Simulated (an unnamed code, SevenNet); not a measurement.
Ladder of methods for the elastic constant C11 of white tin (β-Sn)

Reference value: 75.3 GPa (measured, temperature not stated, not corrected to a static lattice; as tabulated in Blaschke (2018), arXiv:1804.01586).

Problem. What do SevenNet-l3i5, LDA, BLYP, PBE, PBEsol, PBE-D3(BJ), r²SCAN give, and how far is each from the reference?

Solution. 
```tsv
level (code)	value (GPa)	cell (Å³/atom)	difference (%)
SevenNet-l3i5	70.3	28.37	-6.6
LDA (unnamed code)	76.0	26.17	+0.9
BLYP (unnamed code)	46.8	31.19	-38
PBE (unnamed code)	56.6	28.41	-25
PBEsol (unnamed code)	68.3	26.88	-9.3
PBE-D3(BJ) (unnamed code)	64.5	27.21	-14.3
r²SCAN (unnamed code)	83.7	27.05	+11.2
```

The reference's temperature isn't stated, so close values are not ranked against it. Off by more than 25 %, or 35 % on the side where a correction would as a rule narrow the miss (bounds picked here): BLYP (-38 %).

The measured value isn't corrected to a static lattice, so vibrations enter the comparison. A static lattice is as a rule stiffer than a warm one, by over a tenth in soft solids.  PBE-D3(BJ): the dispersion coefficients are held fixed in the derivatives. Values are at the level's own relaxed cell; r²SCAN at the measured cell. Cutoffs differ between the levels. The unnamed code's density-functional and Hartree–Fock values are scalar-relativistic unless marked +SOC, with PAW data made under PBE.

Machine-learned potentials (SevenNet-l3i5) are trained on DFT data: a solid inside that data is no test of them.

Differences are worked out from the printed values.

The unnamed code is a program for electronic structure.
